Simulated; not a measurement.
**A computed series for ZrS2: response to strain**

The reference is ZrS$_{2}$ in the CdI2 type structure (space group P-3m1, No. 164; a = 3.635 Å, c = 5.720 Å; layered, stacked along the Cartesian z axis). Axes: x lies along a and z along c of the hexagonal cell.

Strains are applied to the cell and any free atomic positions relax; under biaxial strain the out-of-plane vector relaxes too.

Levels (PAW): PBE-D3(BJ) (420 eV, spin-orbit coupling left out); HSE06 (420 eV, spin-orbit coupling left out); PBE+SOC (420 eV, spin-orbit coupling included); r2SCAN (500 eV, scalar-relativistic without spin-orbit coupling).

Band gaps by level, all at the geometries relaxed with PBE-D3(BJ):

```json
[
 {"case": "base", "PBE-D3(BJ)": "0.66 eV", "HSE06": "1.42 eV", "PBE+SOC": "0.65 eV", "r2SCAN": "0.96 eV"},
 {"case": "biaxial strain +0.50 %, plane normal [001], relaxed out of plane", "PBE-D3(BJ)": "0.69 eV", "HSE06": "1.46 eV", "PBE+SOC": "0.68 eV", "r2SCAN": "0.99 eV"},
 {"case": "isotropic strain +0.89 %", "PBE-D3(BJ)": "0.78 eV", "HSE06": "1.55 eV", "PBE+SOC": "0.77 eV", "r2SCAN": "1.08 eV"},
 {"case": "isotropic strain +1.10 %", "PBE-D3(BJ)": "0.80 eV", "HSE06": "1.58 eV", "PBE+SOC": "0.79 eV", "r2SCAN": "–"},
 {"case": "uniaxial strain ε_xx = −4.52 %", "PBE-D3(BJ)": "0.30 eV", "HSE06": "1.01 eV", "PBE+SOC": "0.27 eV", "r2SCAN": "0.59 eV"},
 {"case": "uniaxial strain ε_xx = +5.75 %", "PBE-D3(BJ)": "0.81 eV", "HSE06": "1.59 eV", "PBE+SOC": "0.80 eV", "r2SCAN": "1.11 eV"}
]
```

Single points use the geometry relaxed with PBE-D3(BJ). HSE06 gaps are upper bounds (no full band path). Differences between runs with and without spin-orbit coupling are approximate. No phonon test of stability was made. A zero or small gap of ZrS2 under uniaxial strain ε_xx = −4.52 % can be the functional's error rather than a property of the material.
